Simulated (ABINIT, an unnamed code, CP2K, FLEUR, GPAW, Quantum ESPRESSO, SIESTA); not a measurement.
a sheet of TaS2 (3 atoms in the cell) computed with different codes at matched settings

Self-consistent single point.

```
CELL_PARAMETERS angstrom
      3.59287     0.00000     0.00000
     -1.79644     3.11152     0.00000
      0.00000     0.00000    16.92031
ATOMIC_POSITIONS crystal
  Ta 0.00000 0.00000 0.50000
  S  0.33333 0.66667 0.58630
  S  0.66667 0.33333 0.41370
```

All programs got the same cell, k-point mesh and kind of occupations (in the unnamed code's words: kpoints.mp_grid.grid = 6 6 1; scf.occupations.method = fermi_dirac; scf.occupations.width = 0.0037 Ry); potentials, basis and cutoffs are each program's usual ones.

| code | model | largest force (eV/Å) | k-points | cutoff |
|---|---|---|---|---|
| Quantum ESPRESSO | PBE, PseudoDojo standard norm-conserving (PBE) pseudopotentials | 0.432 | 7 | 60 Ry |
| SIESTA | GGA PBE, numerical atomic orbitals DZP, PseudoDojo PBE standard norm-conserving potentials (rewritten from UPF to PSML) | 0.348 | 22 | grid 350 Ry |
| unnamed code | PBE, default PAW files | 0.427 | 7 | default |
| GPAW | PBE, GPAW PAW datasets PBE (gpaw-data 1.0.1) | 0.400 | 7 | 600 eV |
| ABINIT | PBE, PAW (JTH v2.0 PBE PAW) | 0.437 | 7 | 42 Ry |
| CP2K | PBE, GPW, DZVP-MOLOPT-SR-GTH basis, GTH-PBE potentials (GTH_POTENTIALS) | 0.516 | 20 | grid 500 Ry |
| FLEUR | PBE, all-electron FLAPW (FLEUR), scalar-relativistic valence | 0.410 | 7 | Kmax 4.5 1/bohr |

The spread over the programs that give each value: largest force within 0.168 eV/Å.

The starting cell was generated: these elements placed on a structure prototype, without a prior relaxation; it need not be a known phase or ordering of this composition. Its lattice was rescaled in the plane by a random factor within 2.5 % of one. On the unnamed code's run: Spin-orbit coupling is off. Spin polarisation is off; with an odd number of electrons in the cell that forces a metal, and a magnetic state may lie lower.

Task: Why do the programs differ, and what cannot be compared?

Result: Differences of this kind can come from the potentials, where these differ, and from what each basis and cutoff leave unconverged. The valence holds different numbers of electrons (Quantum ESPRESSO 25, SIESTA 25, the unnamed code 25, GPAW 25, ABINIT 25, CP2K 25, FLEUR 39). The zero of total energies and Fermi levels follows the potentials and each program's conventions, so they are not compared here. SIESTA and CP2K use small atom-centred bases, whose incompleteness enters pressures, forces and empty levels differently from a plane-wave cutoff. FLEUR treats all electrons, but the usual bases taken here (sphere radii, linearisation, local orbitals, empty states) were not tested for convergence, so the values are no reference for the others. The unnamed code's smearing width was typed in Ry to four decimals, so it matches the others to a few per cent. The programs reduce the same mesh by symmetry to different extents, which changes the work and not the result.

Left out of this page: Elk (not drawn, or without a comparable value).

Keys are those of the unnamed code.
